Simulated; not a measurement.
**Input and output of a self-consistent single point for Pd (Fm-3m, 1 atom in the cell) (unnamed code)**

Level of theory: PBE, PAW files (plane waves; the unnamed code).

The input file:

Unnamed-code input:
```yaml
crystal:
  lattice:
    - [0.00000000, 1.92982900, 1.92982900]
    - [1.92982900, 0.00000000, 1.92982900]
    - [1.92982900, 1.92982900, 0.00000000]
  atoms:
    - { symbol: Pd, position: [0.00000000, 0.00000000, 0.00000000] }
basis:
  ecutwfc: 30.9 Ry
kpoints:
  mp_grid: { grid: [15, 15, 15] }
hamiltonian:
  xc: pbe
  pseudopotentials: { paw: { folder: ./paw }, kind: paw }
scf:
  occupations: { method: gaussian, width: 0.01 Ry }
output:
  forces: true
  eigenvalues: true
  stress: true
```

Output, abridged:

```
Pseudopotentials: kind: paw
Pseudopotential: Pd, paw, valence charge 18
Crystal: 1 atoms, lattice volume = 14.374 Å³
Basis set: ecut = 420.4159175005146 eV, 283 PW (Γ), exchange–correlation on 40×40×40 points (8 copies of the dense FFT grid, shifted against one another)
Bands: 13, of which v1, the nominal top of the filled ones, is band 9 counted from 1 (8 counted from 0)
Symmetry: 48 space group operations
Space group: Fm-3m (ITA 225), of the structure as read, at distance tolerance 2.4e-5 Å
k-points: 120 of 3375
Initial density: superposition of atomic densities (chi_scale 0.1, normalization cell)
Initial wavefunctions: pseudopotential atomic-orbital guess
Eigensolver: davidson
Functional: x = pbe(κ = 0.804, μ = 0.2195149727645171), c = pbe(β = 0.06672455060314922)
SCF iter   1: F=—  HF=-6973.773329 eV  |F-HF|=—  |Δ(HF+E_count)|=         —  Δρ=1.53e-1  dr2=3.34e0  ethr=3.10e-3  ⟨swp⟩=4.9  Hψ=7660  notcnv=0
all-band conjugate gradients solve this SCF's bands
preconditioner: auto → none
SCF iter   2: F=—  HF=-6972.977369 eV  |F-HF|=—  |Δ(HF+E_count)|=   7.96e-1  Δρ=5.63e-2  dr2=3.96e-1  ethr=3.10e-3  ⟨swp⟩=2.9  Hψ=4019  notcnv=0
SCF iter   3: F=—  HF=-6972.883029 eV  |F-HF|=—  |Δ(HF+E_count)|=   9.43e-2  Δρ=1.21e-2  dr2=1.20e-2  ethr=2.20e-3  ⟨swp⟩=2.3  Hψ=2516  notcnv=0
SCF iter   4: F=—  HF=-6972.886381 eV  |F-HF|=—  |Δ(HF+E_count)|=   3.35e-3  Δρ=1.98e-3  dr2=4.04e-4  ethr=6.66e-5  ⟨swp⟩=2.3  Hψ=2948  notcnv=0
SCF iter   5: F=—  HF=-6972.886433 eV  |F-HF|=—  |Δ(HF+E_count)|=   5.21e-5  Δρ=7.53e-5  dr2=7.19e-7  ethr=2.24e-6  ⟨swp⟩=2.9  Hψ=2722  notcnv=0
SCF iter   6: F=—  HF=-6972.886433 eV  |F-HF|=—  |Δ(HF+E_count)|=   1.51e-7  Δρ=8.85e-6  dr2=1.04e-8  ethr=5.56e-10  ⟨swp⟩=5.5  Hψ=6909  notcnv=0
SCF iter   7: F=-6972.886433 eV  HF=-6972.886433 eV  |F-HF|=2.55e-11  |Δ(HF+E_count)|=  8.05e-10  Δρ=5.84e-7  dr2=4.38e-11  ethr=5.75e-11  ⟨swp⟩=2.0  Hψ=4696  notcnv=0
SCF 1 converged in 7 iterations: F = -6972.886433 eV  dr2 = 4.38e-11
SCF converged after 7 iterations
Free energy (F): -6972.886433 eV
Harris-Foulkes:  -6972.886433 eV  (|F-HF|=2.55e-11)
Internal energy: -6972.867543 eV  (E = F + TS)
E sigma→0 (E₀):  -6972.876988 eV
Entropy (-TS):   -0.018890 eV (-18.890 meV/atom)
Fermi energy:    20.320617 eV
--- Per-component energies (eV) ---
  E_band       = -129.036962
  E_kinetic    = 449.401448
  E_local      = -1797.319359  (includes V_loc(G=0)·N_el)
  E_nonlocal   = 370.535695
  E_hartree    = 725.311081
  E_xc         = -139.003980
  E_vxc        = -175.853020  (∫ρ·V_xc dr)
  E_paw        = -3810.743274  (= ΣΔE_a)
  E_vpaw       = -426.424466  (= ΣTr[D̂ρ^β])
  E_aug_tail   = 0.000231  (compensation charges beyond the density's cutoff)
  E_ewald      = -2771.049385
  E_smearing   = -0.018890  (= −TS)
  E_closure    = 0.000000  (closes the sum)
  Σ components = -6972.886433   (vs F -6972.886433, Δ=0.00e0)
--- Forces (eV/Å), atoms counted from 1 ---
  atom   1  Pd     0.00000000     0.00000000    -0.00000000
  max |Σ_I F_I| component: 9.24e-33 eV/Å
--- Stress (GPa, compression-positive) ---
       12.705951      -0.000000      -0.000000
        0.000000      12.705951      -0.000000
       -0.000000      -0.000000      12.705951
  P = ⅓ Tr σ = 12.7060 GPa (127.060 kbar)
  The stress holds the Pulay correction. Without it, at fixed plane waves, as pw.x and ABINIT print it: P = 12.6358 GPa
--- Band table (eV; the first three rows and the last of 120) ---
  k-point 0: bands = ["-63.8932", "-29.3694", "-29.3694", "-29.3694", "12.9820", "17.3600", "17.3600", "17.3600", "19.0423", "19.0423", "37.3483", "42.1967", "42.1967"]
  k-point 1: bands = ["-63.8906", "-29.3893", "-29.3722", "-29.3722", "13.1469", "17.3003", "17.4182", "17.4182", "19.0143", "19.0143", "37.5298", "41.2133", "42.3954"]
  k-point 2: bands = ["-63.8831", "-29.4455", "-29.3801", "-29.3801", "13.6130", "17.1668", "17.5585", "17.5585", "18.9685", "18.9685", "37.8744", "39.3643", "42.9526"]
  k-point 119: bands = ["-63.8120", "-29.6797", "-29.6592", "-29.5364", "15.8133", "16.5627", "17.0334", "18.9547", "20.5751", "29.0314", "29.1067", "31.2471", "32.6398"]
```

The run converged in 7 iterations.

The starting cell has typed, rounded lattice constants, without a prior relaxation at this level. Its lattice was rescaled by a random factor within 2.5 % of one. Spin polarisation is off. With a pressure of about 13 GPa the cell is away from its equilibrium volume at this level. The unnamed code's pressure includes its estimate of the finite-basis (Pulay) stress.
